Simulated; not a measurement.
**Energy from pressure between two volumes: ZnS (P3m1, 4 atoms in the cell)**

```xyz
4
Lattice="1.9004 -3.2917 0.0000 1.9004 3.2917 0.0000 0.0000 0.0000 6.2287" Properties=species:S:1:pos:R:3 pbc="T T T"
Zn     1.9004    -1.0972     3.1643
Zn     1.9004     1.0972     0.0000
S      1.9004    -1.0972     5.4501
S      1.9004     1.0972     2.3358
```

Level of theory: PBEsol, default PAW files made with PBE (plane waves).

Settings: basis.ecutwfc = 1010 eV; kpoints.mp_grid.grid = 8 8 4; hamiltonian.xc = pbesol; hamiltonian.pseudopotentials = {kind: paw} (the program's default PAW files); scf.occupations.method = fermi_dirac; scf.occupations.width = 0.02 eV. This cutoff ends a ladder whose last two steps agree within 1 meV/atom.

The second cell is the first with its lattice scaled by 0.98, at the same fractional positions.

The starting cell has typed, rounded lattice constants, without a prior relaxation at this level. Its lattice was rescaled by up to half a per cent. One atom was moved a little off its site on purpose. The program's pressure includes its estimate of the finite-basis (Pulay) stress.

| cell | volume (Å³/atom) | pressure (GPa) | F less the first cell's (meV/atom) |
|---|---|---|---|
| first | 19.4823 | -1.00 | 0.00 |
| second | 18.3366 | 4.15 | ? |

### Question
Estimate the energy of the second cell from the pressures, and the bulk modulus between the two volumes.

### Answer
With P = −dF/dV, the trapezoid gives ΔF ≈ −(P₁ + P₂)/2 · ΔV = −(1.575 GPa) · (-1.1457 Å³) = 11.26 meV/atom (1 eV/Å³ = 160.22 GPa). The modulus at fixed fractional positions is B = −ΔP/Δln V = 85 GPa, a mean over the interval. P(V) is curved, so the trapezoid lies high by about |ΔV|³·B·(1 + B′)/(12·V̄²) = 0.93 meV/atom for an assumed B′ = 4, which leaves 10.33 meV/atom. The runs gave 10.27 meV/atom, a miss of 0.06 meV/atom. Cases were kept where this miss is small, so the page shows the method and is no test of it.

Left out of this page: 15 runs of the series outside the window shown, repeating another row's setting, or not comparable.

Keys are those of the program.
